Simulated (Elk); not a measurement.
Input and output of a self-consistent single point for MgSe (Fm-3m, 2 atoms in the cell) (Elk)

Method: PBE, all-electron FP-LAPW, Elk's shipped species files, APW+lo basis with extra local orbitals in Elk.

Input as run:

```
tasks
  0

xctype
  20

rgkmax
  8.0

gmaxvr
  16.0

nxlo
  2

lorbcnd
  .true.

lmaxi
  3

swidth
  0.000367493

maxscl
  100

avec
    0.0000000000    5.1589523202    5.1589523202
    5.1589523202    0.0000000000    5.1589523202
    5.1589523202    5.1589523202    0.0000000000

sppath
  'species/'

atoms
  2
  'Mg.in'
  1
  0.0000000000  0.0000000000  0.0000000000    0.0 0.0 0.0
  'Se.in'
  1
  0.5000000000  0.5000000000  0.5000000000    0.0 0.0 0.0

ngridk
  8 8 8
```

Log, with long lists cut:

```
│ Elk code version 10.2.4 │

All units are atomic (Hartree, Bohr, etc.)

│ Ground-state run starting from atomic densities │

Lattice vectors :
   0.000000000       5.158952320       5.158952320
   5.158952320       0.000000000       5.158952320
   5.158952320       5.158952320       0.000000000

Unit cell volume      :    274.6088554
Brillouin zone volume :   0.9032855591

Muffin-tin inner radius fraction :   0.1000000000E-01

Nuclei treated as point charges

Species :    1 (Mg)
 parameters loaded from : Mg.in
 name : magnesium
 nuclear charge    :   -12.00000000
 electronic charge :    12.00000000
 atomic mass :    44305.30462
 muffin-tin radius :    2.200000000
 number of radial points in muffin-tin :    397
 atomic positions (lattice), magnetic fields (Cartesian) :
   1 :   0.00000000  0.00000000  0.00000000    0.00000000  0.00000000  0.00000000

Species :    2 (Se)
 parameters loaded from : Se.in
 name : selenium
 nuclear charge    :   -34.00000000
 electronic charge :    34.00000000
 atomic mass :    143935.2748
 muffin-tin radius :    2.400000000
 number of radial points in muffin-tin :    497
 atomic positions (lattice), magnetic fields (Cartesian) :
   1 :   0.50000000  0.50000000  0.50000000    0.00000000  0.00000000  0.00000000

Total number of atoms per unit cell :    2

Spin treatment :
 spin-unpolarised

Number of Bravais lattice symmetries :   48
Number of crystal symmetries         :   48
Crystal has inversion symmetry
Real symmetric eigensolver will be used

k-point grid :      8     8     8
k-point offset :    0.000000000       0.000000000       0.000000000
k-point set is reduced with full crystal symmetry group
Total number of k-points :       29

Muffin-tin radius times maximum |G+k| :    8.000000000
 using average radius
Maximum |G+k| for APW functions       :    3.478260870
Maximum (1/2)|G+k|²                   :    6.049149338
Maximum |G| for potential and density :    16.00000000
 potential will be trimmed for |G| > 2 gkmax
Constant for pseudocharge density :   10
Radial integration step length :    4

G-vector grid sizes :     40    40    40
Number of G-vectors :    18907

Maximum angular momentum used for
 APW functions                      :    8
 outer part of muffin-tin           :    6
 inner part of muffin-tin           :    3

Total nuclear charge    :   -46.00000000
Total core charge       :    20.00000000
Total valence charge    :    26.00000000
Total excess charge     :    0.000000000
Total electronic charge :    46.00000000

Effective Wigner radius, rₛ :    1.125354536

Number of empty states         :    8
Total number of valence states :   21
Total number of core states    :   20

Conduction state local-orbitals added automatically
Total number of local-orbitals :  149

Exchange-correlation functional :     20     0     0
 Perdew-Burke-Ernzerhof, Phys. Rev. Lett. 77, 3865 (1996)
 gradient requirement :    1
 generalised gradient approximation (GGA)

Smearing type :    3
 Fermi-Dirac
Smearing width :   0.3674930000E-03
Effective electronic temperature (K) :    116.0451112

Mixing type :    3
 Broyden mixing, J. Phys. A: Math. Gen. 17, L317 (1984)

Kohn-Sham potential initialised from atomic data

│ Self-consistent loop started │
│ Loop number : 1 │
 total energy                :     -2637.17939905
│ Loop number : 2 │
 total energy                :     -2637.09420873
RMS change in Kohn-Sham potential (target) :   0.5597700835     (  0.1000000000E-05)
Absolute change in total energy (target)   :   0.8519031651E-01 (  0.1000000000E-03)
│ Loop number : 3 │
 total energy                :     -2634.90692834
RMS change in Kohn-Sham potential (target) :   0.3640602579     (  0.1000000000E-05)
Absolute change in total energy (target)   :    2.208577978     (  0.1000000000E-03)
│ Loop number : 4 │
 total energy                :     -2632.28620062
RMS change in Kohn-Sham potential (target) :   0.1464118181     (  0.1000000000E-05)
Absolute change in total energy (target)   :    3.172872208     (  0.1000000000E-03)
│ Loop number : 5 │
 total energy                :     -2631.40280780
RMS change in Kohn-Sham potential (target) :   0.4916800529E-01 (  0.1000000000E-05)
Absolute change in total energy (target)   :    1.676610872     (  0.1000000000E-03)
│ Loop number : 6 │
 total energy                :     -2630.93474000
RMS change in Kohn-Sham potential (target) :   0.1064113029E-01 (  0.1000000000E-05)
Absolute change in total energy (target)   :   0.8872205211     (  0.1000000000E-03)
│ Loop number : 7 │
 total energy                :     -2630.79910126
RMS change in Kohn-Sham potential (target) :   0.1006756701E-02 (  0.1000000000E-05)
Absolute change in total energy (target)   :   0.3574438674     (  0.1000000000E-03)
│ Loop number : 8 │
 total energy                :     -2630.78712744
RMS change in Kohn-Sham potential (target) :   0.4189365942E-03 (  0.1000000000E-05)
Absolute change in total energy (target)   :   0.1013347841     (  0.1000000000E-03)
│ Loop number : 9 │
 total energy                :     -2630.77837857
RMS change in Kohn-Sham potential (target) :   0.2429103050E-04 (  0.1000000000E-05)
Absolute change in total energy (target)   :   0.3408257247E-01 (  0.1000000000E-03)
│ Loop number : 10 │
 total energy                :     -2630.77787476
RMS change in Kohn-Sham potential (target) :   0.1744209738E-04 (  0.1000000000E-05)
Absolute change in total energy (target)   :   0.9024449560E-02 (  0.1000000000E-03)
│ Loop number : 11 │
 total energy                :     -2630.77712249
RMS change in Kohn-Sham potential (target) :   0.6525157173E-05 (  0.1000000000E-05)
Absolute change in total energy (target)   :   0.3008385047E-02 (  0.1000000000E-03)
│ Loop number : 12 │
 total energy                :     -2630.77681945
RMS change in Kohn-Sham potential (target) :   0.6783482549E-06 (  0.1000000000E-05)
Absolute change in total energy (target)   :   0.1055135122E-02 (  0.1000000000E-03)
│ Loop number : 13 │
 total energy                :     -2630.77680194
RMS change in Kohn-Sham potential (target) :   0.2100398089E-06 (  0.1000000000E-05)
Absolute change in total energy (target)   :   0.2812899975E-03 (  0.1000000000E-03)
│ Loop number : 14 │
 total energy                :     -2630.77679690
RMS change in Kohn-Sham potential (target) :   0.8161534130E-07 (  0.1000000000E-05)
Absolute change in total energy (target)   :   0.7536583325E-04 (  0.1000000000E-03)
Convergence targets achieved

│ Loop number : 15 │

Energies :
 Fermi                       :     0.173512818911
 sum of eigenvalues          :     -1511.32556996
 electron kinetic            :      2688.76374874
 core electron kinetic       :      2414.89231644
 Coulomb                     :     -5214.87367273
 Coulomb potential           :     -4064.15462434
 nuclear-nuclear             :     -283.771669433
 electron-nuclear            :     -5798.04938225
 Hartree                     :      866.947378951
 Madelung                    :     -3182.79636056
 xc potential                :     -135.934694350
 exchange                    :     -102.569212915
 correlation                 :     -2.09765917458
 electron entropic           :    -0.720211041405E-12
 total energy                :     -2630.77679608

Density of states at Fermi energy :   0.2721107504E-06
 (states/Hartree/unit cell)

Estimated indirect band gap :   0.5949972541E-01
 from k-point      1 to k-point     21
Estimated direct band gap   :   0.8959657410E-01
 at k-point      1

Charges :
 core                        :    20.00000000
 valence                     :    26.00000000
 interstitial                :    2.947555393
 muffin-tins (core leakage)
  species :    1 (Mg)
   atom    1                 :    10.43930065     (   0.000000000    )
  species :    2 (Se)
   atom    1                 :    32.61314396     (  0.5889950236E-04)
 total in muffin-tins        :    43.05244461
 total calculated charge     :    45.98323000
 total charge                :    46.00000000
 error                       :   0.1677000063E-01

│ Self-consistent loop stopped │
```

The run converged in 15 iterations. The count includes the last loop, which Elk runs after its targets are met.

The starting cell has typed, rounded lattice constants, without a prior relaxation at this level. Values depend on the basis (sphere radii, cutoffs, local orbitals), which need not be converged.
